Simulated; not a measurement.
Base system: Fe2Si (space group P-3m1, No. 164; a = 3.906 Å, c = 4.824 Å; ferrimagnetic).

Method: r2SCAN, PAW, cutoff 500 eV, no spin-orbit coupling, earlier PAW set.

Base values:

The magnetic state is ferrimagnetic and the space group comes out as P-3m1 (No. 164).

One thing is altered: every Fe is replaced by Ni; the structure is relaxed again.

Tabulated Pauling electronegativity and covalent radius: Fe 1.83, 1.32 Å; Ni 1.91, 1.24 Å.

Problem. How does this affect the magnetic state?

Solution. The magnetic state goes from ferrimagnetic to non-magnetic.

Problem. What does the calculation give for the space group after the change?

Solution. The space group becomes P6_3/mmc (No. 194) (base: P-3m1 (No. 164)).

Other magnetic orders, which the real material may have, were not ruled out. Whether these cells are dynamically stable was not tested. Starting moments died away, wholly or in part, for Fe → Ni and the base; another magnetic solution may exist. Spin-polarised in the final run: base; the other runs are not.
